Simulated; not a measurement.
zinc blende AlP, (001) cell, strained to Si -3.0% (held in plane at the lattice of Si strained by -3 %): strain -3.64 and -3.64 % in plane, +3.40 % along the normal after relaxing.

```
CELL_PARAMETERS angstrom
      3.75297     0.00000     0.00000
      0.00000     3.75297     0.00000
      0.00000     0.00000     5.69563
ATOMIC_POSITIONS crystal
  Al 0.00000 0.00000 0.00000
  P  0.50000 0.00000 0.25000
  Al 0.50000 0.50000 0.50000
  P  0.00000 0.50000 0.75000
```

Levels used, each named beside its values: PBE (plane waves to 420 eV, PAW); PBE with spin-orbit coupling (plane waves to 420 eV, PAW); HSE06 (plane waves to 420 eV, PAW); HSE06 with spin-orbit coupling (plane waves to 420 eV, PAW). Geometries and values that name no level are of the first. Values not marked SOC have no spin–orbit coupling; PBE gaps are too small against experiment. Its k-point mesh 8×8×6, Fermi–Dirac width 0.01 eV. HSE06 ran on meshes of its own (5×5×4, 5×5×3); its edges and gaps are taken over the mesh and over extra points off it, mostly where PBE has its edges.

All levels ran on one geometry.

```
level       mesh  gap (eV)  valence edge over the mean potential (eV)  conduction edge (eV)
---------  -----  --------  -----------------------------------------  --------------------
PBE        8×8×6      1.31                                       3.10                  4.41
HSE06      5×5×4      1.99                                       2.63                  4.61
PBE+SOC    8×8×6      1.29                                       3.12                  4.41
HSE06+SOC  5×5×3      1.96                                       2.65                  4.61
```
